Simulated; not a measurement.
Start of a relaxation of (BeTe)13/(CdS)5 zinc blende (001) superlattice on Ge (CdS held in this type, which need not be the stable form):

```
CELL_PARAMETERS angstrom
      4.07765     0.00000     0.00000
      0.00000     4.07765     0.00000
      0.00000     0.00000    51.41640
ATOMIC_POSITIONS crystal
  Be 0.00000 0.00000 0.00000
  Te 0.50000 0.00000 0.02714
  Be 0.50000 0.50000 0.05427
  Te 0.00000 0.50000 0.08141
  Be 0.00000 0.00000 0.10854
  Te 0.50000 0.00000 0.13568
  Be 0.50000 0.50000 0.16282
  Te 0.00000 0.50000 0.18995
  Be 0.00000 0.00000 0.21709
  Te 0.50000 0.00000 0.24422
  Be 0.50000 0.50000 0.27136
  Te 0.00000 0.50000 0.29850
  Be 0.00000 0.00000 0.32563
  Te 0.50000 0.00000 0.35277
  Be 0.50000 0.50000 0.37990
  Te 0.00000 0.50000 0.40704
  Be 0.00000 0.00000 0.43417
  Te 0.50000 0.00000 0.46131
  Be 0.50000 0.50000 0.48845
  Te 0.00000 0.50000 0.51558
  Be 0.00000 0.00000 0.54272
  Te 0.50000 0.00000 0.56985
  Be 0.50000 0.50000 0.59699
  Te 0.00000 0.50000 0.62413
  Be 0.00000 0.00000 0.65126
  Te 0.50000 0.00000 0.67840
  Cd 0.50000 0.50000 0.70669
  S  0.00000 0.50000 0.73614
  Cd 0.00000 0.00000 0.76558
  S  0.50000 0.00000 0.79503
  Cd 0.50000 0.50000 0.82448
  S  0.00000 0.50000 0.85392
  Cd 0.00000 0.00000 0.88337
  S  0.50000 0.00000 0.91282
  Cd 0.50000 0.50000 0.94226
  S  0.00000 0.50000 0.97171
```

Computed with PBE (plane waves to 420 eV, PAW). Scalar-relativistic, without spin–orbit coupling. Its k-point mesh 6×6×1, Fermi–Dirac width 0.01 eV.

Held fixed: cell quantities a, b, angles; free forces relaxed under 0.02 eV/Å.

**Question.** What does it relax into, and how much energy is released?

**Answer.** The energy falls by 1.080 eV, and the end has space group Pmm2, which the start had and the run cannot lower.

```
CELL_PARAMETERS angstrom
      4.07765     0.00000     0.00000
      0.00000     4.07765     0.00000
      0.00000     0.00000    51.65378
ATOMIC_POSITIONS crystal
  Be 0.00000 0.00000 0.99927
  Te 0.50000 0.00000 0.02623
  Be 0.50000 0.50000 0.05310
  Te 0.00000 0.50000 0.08012
  Be 0.00000 0.00000 0.10713
  Te 0.50000 0.00000 0.13414
  Be 0.50000 0.50000 0.16116
  Te 0.00000 0.50000 0.18818
  Be 0.00000 0.00000 0.21521
  Te 0.50000 0.00000 0.24223
  Be 0.50000 0.50000 0.26926
  Te 0.00000 0.50000 0.29628
  Be 0.00000 0.00000 0.32330
  Te 0.50000 0.00000 0.35032
  Be 0.50000 0.50000 0.37735
  Te 0.00000 0.50000 0.40436
  Be 0.00000 0.00000 0.43139
  Te 0.50000 0.00000 0.45840
  Be 0.50000 0.50000 0.48542
  Te 0.00000 0.50000 0.51243
  Be 0.00000 0.00000 0.53944
  Te 0.50000 0.00000 0.56644
  Be 0.50000 0.50000 0.59342
  Te 0.00000 0.50000 0.62045
  Be 0.00000 0.00000 0.64763
  Te 0.50000 0.00000 0.67403
  Cd 0.50000 0.50000 0.71139
  S  0.00000 0.50000 0.74123
  Cd 0.00000 0.00000 0.77107
  S  0.50000 0.00000 0.80080
  Cd 0.50000 0.50000 0.83055
  S  0.00000 0.50000 0.86030
  Cd 0.00000 0.00000 0.89004
  S  0.50000 0.00000 0.91979
  Cd 0.50000 0.50000 0.94954
  S  0.00000 0.50000 0.97974
```
